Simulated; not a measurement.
**Mo, point defects**

Base system: an 8-atom supercell of Mo in the bcc (W type) structure (space group Im-3m, No. 229; a = 3.161 Å) at its relaxed geometry.

One neutral defect a cell, atoms relaxed at fixed cell.

All numbers come from PBE, no spin-orbit coupling, earlier PAW set.

| change | pressure | largest displacement of a host atom from its site in the perfect cell |
|---|---|---|
| perfect supercell | -0.1 GPa | – |
| Rh on a Mo site, symmetric start | -2.9 GPa | 0.00 Å |
| Mo interstitial (started 1.67 Å from the nearest host atom), symmetric start | 67.4 GPa | 0.58 Å |
| Mo vacancy, symmetric start | -9.5 GPa | 0.00 Å |
| H interstitial (started 1.58 Å from the nearest host atom), symmetric start | 6.4 GPa | 0.14 Å |

The cell is small, so the values are those of an ordered compound at a high defect concentration; dilute-limit values will differ. The defect started on the symmetric site and kept its symmetry, so it may sit on a saddle. All final runs are without spin polarisation.
